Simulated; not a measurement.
Step 1 of the relaxation of S on the C site in rock-salt TiC, charge 0: positions (Å) and forces (eV/Å). Level of theory: PBE, PAW (plane waves to 420 eV). 4×4×4 shifted k-points, no spin polarisation. The relaxation began from host sites. No random moves were made, so the site's symmetry is held.

```
64
Lattice="8.6661 0.0000 0.0000 0.0000 8.6661 0.0000 0.0000 0.0000 8.6661" Properties=species:S:1:pos:R:3:forces:R:3 pbc="T T T"
Ti     0.0000     0.0000     0.0000    0.0000    0.0000   -3.9835
Ti     0.0000     2.1665     2.1665    0.0000    3.9835    0.0000
Ti     2.1665     0.0000     2.1665    3.9835    0.0000    0.0000
Ti     2.1665     2.1665     0.0000    0.1212    0.1212   -0.1212
S      0.0000     0.0000     2.1665    0.0000    0.0000    0.0000
C      0.0000     2.1665     0.0000    0.0000   -0.0703    0.0703
C      2.1665     0.0000     0.0000   -0.0703    0.0000    0.0703
C      2.1665     2.1665     2.1665   -0.0703   -0.0703    0.0000
Ti     0.0000     0.0000     4.3330    0.0000    0.0000    3.9835
Ti     0.0000     2.1665     6.4995    0.0000   -0.0242    0.0000
Ti     2.1665     0.0000     6.4995   -0.0242    0.0000    0.0000
Ti     2.1665     2.1665     4.3330    0.1212    0.1212    0.1212
C      0.0000     0.0000     6.4995    0.0000    0.0000    0.0000
C      0.0000     2.1665     4.3330    0.0000   -0.0703   -0.0703
C      2.1665     0.0000     4.3330   -0.0703    0.0000   -0.0703
C      2.1665     2.1665     6.4995   -0.0351   -0.0351    0.0000
Ti     0.0000     4.3330     0.0000    0.0000    0.0000    0.0242
Ti     0.0000     6.4995     2.1665    0.0000   -3.9835    0.0000
Ti     2.1665     4.3330     2.1665   -0.0242    0.0000    0.0000
Ti     2.1665     6.4995     0.0000    0.1212   -0.1212   -0.1212
C      0.0000     4.3330     2.1665    0.0000    0.0000    0.0000
C      0.0000     6.4995     0.0000    0.0000    0.0703    0.0703
C      2.1665     4.3330     0.0000   -0.0351    0.0000    0.0351
C      2.1665     6.4995     2.1665   -0.0703    0.0703    0.0000
Ti     0.0000     4.3330     4.3330    0.0000    0.0000   -0.0242
Ti     0.0000     6.4995     6.4995    0.0000    0.0242    0.0000
Ti     2.1665     4.3330     6.4995    0.0464    0.0000    0.0000
Ti     2.1665     6.4995     4.3330    0.1212   -0.1212    0.1212
C      0.0000     4.3330     6.4995    0.0000    0.0000    0.0000
C      0.0000     6.4995     4.3330    0.0000    0.0703   -0.0703
C      2.1665     4.3330     4.3330   -0.0351    0.0000   -0.0351
C      2.1665     6.4995     6.4995   -0.0351    0.0351    0.0000
Ti     4.3330     0.0000     0.0000    0.0000    0.0000    0.0242
Ti     4.3330     2.1665     2.1665    0.0000   -0.0242    0.0000
Ti     6.4995     0.0000     2.1665   -3.9835    0.0000    0.0000
Ti     6.4995     2.1665     0.0000   -0.1212    0.1212   -0.1212
C      4.3330     0.0000     2.1665    0.0000    0.0000    0.0000
C      4.3330     2.1665     0.0000    0.0000   -0.0351    0.0351
C      6.4995     0.0000     0.0000    0.0703    0.0000    0.0703
C      6.4995     2.1665     2.1665    0.0703   -0.0703    0.0000
Ti     4.3330     0.0000     4.3330    0.0000    0.0000   -0.0242
Ti     4.3330     2.1665     6.4995    0.0000    0.0464    0.0000
Ti     6.4995     0.0000     6.4995    0.0242    0.0000    0.0000
Ti     6.4995     2.1665     4.3330   -0.1212    0.1212    0.1212
C      4.3330     0.0000     6.4995    0.0000    0.0000    0.0000
C      4.3330     2.1665     4.3330    0.0000   -0.0351   -0.0351
C      6.4995     0.0000     4.3330    0.0703    0.0000   -0.0703
C      6.4995     2.1665     6.4995    0.0351   -0.0351    0.0000
Ti     4.3330     4.3330     0.0000    0.0000    0.0000   -0.0464
Ti     4.3330     6.4995     2.1665    0.0000    0.0242    0.0000
Ti     6.4995     4.3330     2.1665    0.0242    0.0000    0.0000
Ti     6.4995     6.4995     0.0000   -0.1212   -0.1212   -0.1212
C      4.3330     4.3330     2.1665    0.0000    0.0000    0.0000
C      4.3330     6.4995     0.0000    0.0000    0.0351    0.0351
C      6.4995     4.3330     0.0000    0.0351    0.0000    0.0351
C      6.4995     6.4995     2.1665    0.0703    0.0703    0.0000
Ti     4.3330     4.3330     4.3330    0.0000    0.0000    0.0464
Ti     4.3330     6.4995     6.4995    0.0000   -0.0464    0.0000
Ti     6.4995     4.3330     6.4995   -0.0464    0.0000    0.0000
Ti     6.4995     6.4995     4.3330   -0.1212   -0.1212    0.1212
C      4.3330     4.3330     6.4995    0.0000    0.0000    0.0000
C      4.3330     6.4995     4.3330    0.0000    0.0351   -0.0351
C      6.4995     4.3330     4.3330    0.0351    0.0000   -0.0351
C      6.4995     6.4995     6.4995    0.0351    0.0351    0.0000
```

The cell's energy here lies 1.50 eV above the relaxed end, reached after 5 steps.
